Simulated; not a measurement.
Take KPH2SO3 (space group Cm, No. 8; a = 6.500 Å, b = 6.266 Å, c = 5.934 Å, α = γ = 90.00°, β = 109.55°) as the base.

Modification: Sb takes the place of P on all its sites; the structure is relaxed again.

Levels (PAW): PBEsol (420 eV, no SOC); r2SCAN (500 eV, no spin-orbit coupling); HSE06 (420 eV, no spin-orbit coupling).

At the geometry relaxed with PBEsol, these levels gave the following band gaps, in shuffled order: (a) 2.86 eV, (b) 2.33 eV, (c) 3.68 eV.

Question: Match each gap to its level.

Answer: (a) r2SCAN; (b) PBEsol; (c) HSE06.

Single points use the geometry relaxed with PBEsol. Spin-orbit coupling, missing from the scalar runs, can matter with Sb. Whether these cells are dynamically stable was not tested. As relaxed here, KSbH2SO3 is a hypothetical phase, not in the database extracts checked.
